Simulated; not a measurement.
DFT, PBEsol, plane waves, the program's default PAW files: HgI2 (from the phase in space group 137, mp-23192) (I4Hg2), 6 atoms. Basis and mesh were picked for this test and aren't claimed converged.

```json
{
  "cell": "4.46, 4.46, 12.87 Å; 90, 90, 90°",
  "task": "single point",
  "k mesh": "6×6×2",
  "hamiltonian.xc": "pbesol",
  "kind_of_files": "paw",
  "scf.occupations.method": "fermi_dirac",
  "scf.occupations.width": "0.05 eV",
  "output.forces": "true",
  "binding of workers (--pin)": "off",
  "k-point pools (--kpoint-pools)": "1",
  "memory maximum (--max-ram)": "8GiB",
  "accuracy": "medium (default)",
  "basis.precision": "auto (default)",
  "basis.xc_grid": "2 (default)",
  "scf.mixing.algorithm": "auto (default)",
  "scf.mixing.preconditioner": "auto (default)",
  "scf.convergence.dr2_threshold": "2.56003e-07 (default)",
  "scf.lower_state_search": "light (default)",
  "k-points after symmetry": "20",
  "bands_at_the_start": "61",
  "electrons": "108",
  "plane waves at Γ": "5027",
  "cutoff (eV)": "420",
  "FFT grid": "30×30×90",
  "symmetry_operations": "16"
}
```

One run each.

All on 4 threads. Base settings, kept where nothing else is said: scf.eigensolver.kind = auto (default), scf.eigensolver.mixed_precision = false (default), scf.eigensolver.cushion = auto (default), scf.eigensolver.full_accuracy = false (default), scf.algorithm = auto (default) (scf.eigensolver.max_subspace_factor, scf.eigensolver.real_solve not set). The settings tried:
- scf.eigensolver.real_solve = false
- scf.eigensolver.mixed_precision = true
- scf.eigensolver.kind = davidson
- scf.algorithm = direct_min
- scf.eigensolver.kind = davidson, scf.eigensolver.mixed_precision = true
- scf.eigensolver.kind = davidson, scf.eigensolver.cushion = true
- scf.eigensolver.kind = davidson, scf.eigensolver.max_subspace_factor = 2
- scf.eigensolver.kind = davidson, scf.eigensolver.max_subspace_factor = 6
- the base settings
- scf.eigensolver.full_accuracy = true
- scf.algorithm = density_mixing

Problem. Which settings need the fewest applications of H to a band, which the most, and do any fail to converge?

Solution. Fewest applications of H to a band, with those close behind: scf.eigensolver.real_solve = false (19702); the base settings (19881); scf.algorithm = density_mixing (19881). Most among those that reach the base run's result: scf.algorithm = direct_min (58032). All converged.

```json
[
 {"setting": "scf.eigensolver.real_solve = false", "applications of H to a band": "19702", "SCF iterations (all cycles of the run, searches included)": "7", "end": "converged"},
 {"setting": "the base settings", "applications of H to a band": "19881", "SCF iterations (all cycles of the run, searches included)": "7", "end": "converged"},
 {"setting": "scf.algorithm = density_mixing", "applications of H to a band": "19881", "SCF iterations (all cycles of the run, searches included)": "7", "end": "converged"},
 {"setting": "scf.eigensolver.kind = davidson, scf.eigensolver.mixed_precision = true", "applications of H to a band": "25639", "SCF iterations (all cycles of the run, searches included)": "6", "end": "converged"},
 {"setting": "scf.eigensolver.mixed_precision = true", "applications of H to a band": "25639", "SCF iterations (all cycles of the run, searches included)": "6", "end": "converged"},
 {"setting": "scf.eigensolver.kind = davidson, scf.eigensolver.max_subspace_factor = 6", "applications of H to a band": "25736", "SCF iterations (all cycles of the run, searches included)": "6", "end": "converged"},
 {"setting": "scf.eigensolver.kind = davidson", "applications of H to a band": "25931", "SCF iterations (all cycles of the run, searches included)": "6", "end": "converged"},
 {"setting": "scf.eigensolver.kind = davidson, scf.eigensolver.cushion = true", "applications of H to a band": "27548", "SCF iterations (all cycles of the run, searches included)": "6", "end": "converged"},
 {"setting": "scf.eigensolver.kind = davidson, scf.eigensolver.max_subspace_factor = 2", "applications of H to a band": "28539", "SCF iterations (all cycles of the run, searches included)": "6", "end": "converged"},
 {"setting": "scf.eigensolver.full_accuracy = true", "applications of H to a band": "42076", "SCF iterations (all cycles of the run, searches included)": "6", "end": "converged"},
 {"setting": "scf.algorithm = direct_min", "applications of H to a band": "58032", "SCF iterations (all cycles of the run, searches included)": "6", "end": "converged"}
]
```

An iteration's cost differs between solvers, so these counts don't give the time.

Keys are those of the program.
